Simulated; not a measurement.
Start from SnS$_{2}$ in the 2H-MoS2 type structure (space group P6_3/mmc, No. 194; a = 3.5612 Å, c = 11.1485 Å; a hypothetical phase, not in the database extracts checked; layered, stacked along the Cartesian z axis).

The values are results of an electronic-structure code, PBEsol-D3(BJ), PAW, cutoff 420 eV, spin-orbit coupling left out, not measurements.

For the base:

The shortest interatomic distance is 2.610 Å. The valence and conduction bands overlap, so the bulk has no gap at this level.

Now apply this change: a free-standing slab of 1 layer (3 atoms, 3 a layer) is cut normal to the stacking axis, with 15 Å of vacuum and the in-plane cell relaxed.

Question: What happens to the gap character?

Answer: The gap character amounts to indirect, Γ → M.

Question: Estimate the effect on the excess energy per area of both faces.

Answer: The excess energy per area of both faces (slab less bulk energy over the cell's area: twice a surface energy) is 0.61 J/m² (uncertain by up to 0.04 J/m²).

Question: What happens to the shortest interatomic distance?

Answer: The shortest interatomic distance falls by 0.013 Å, from 2.610 Å to 2.597 Å.

Question: Predict the new valence-band top at Γ.

Answer: The valence-band top at Γ (three highest levels, from the VBM) comes out as 0.00, 0.00, -0.78 eV.

Slab and bulk use different k-meshes, which limits the precision of the excess energy. Whether these cells are dynamically stable was not tested. The final runs are not spin-polarised. k-point labels follow each cell's own Brillouin zone.
